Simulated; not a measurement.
Start from P (space group Cmce, No. 64; a = 3.3229 Å, b = 10.1860 Å, c = 4.1579 Å; layered, stacked along the Cartesian y axis; relaxed with 0.1 eV smearing).

The values are results of PBE-D3(BJ) (PAW; 420 eV plane waves; no spin-orbit coupling), earlier PAW set, not measurements.

Base values:

The pressure is 0.0 GPa.

The change: the cell is scaled by 0.9835 in all directions; the atoms relax in the strained cell.

### Question
Estimate the effect on the pressure and largest internal atomic displacement.

### Answer
The pressure (mean of the normal stresses, compression positive) goes from zero to 2.4 GPa; the largest internal atomic displacement amounts to 0.028 Å.

Whether these cells are dynamically stable was not tested.
